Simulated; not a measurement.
A bare Be wire along [0001], 31 atoms a period, relaxed period 3.549 Å, atoms relaxed at each strain.

```csv
strain,energy (meV a period),axial force (nN)
-0.015,+56.7,-3.43
+0.015,+56.1,+3.33
```

The numbers are results of PBE (plane waves to 420 eV, PAW), not measurements. Mesh 1×1×18. No spin polarisation. Periodic along z alone, with about 11 Å of vacuum beside it. An idealised model, cut from the bulk lattice. Symmetry and one short period hold its shape; lower forms weren't sought. Buckling under compression is shut out by symmetry and the short period. Energies are free energies at a Fermi–Dirac width of 0.05 eV, from the unstrained cell.

Largest distance between nuclei across the axis 8.6 Å.

**Question.** Work out the axial stiffness dF/dε in two ways, and what it means for a modulus.

**Answer.** From the forces: (+3.33 − (-3.43))/0.030 = 225 nN. From the energies: (E₊ + E₋)/(ε² c) = 0.1128 eV/(0.015² × 3.549 Å) = 141.3 eV/Å = 226 nN. The two agree to within 1 %. A modulus needs an area, which is a convention at this size: a disc as wide as the nuclei (8.6 Å) gives 387 GPa, one 2.5 Å wider 233 GPa.
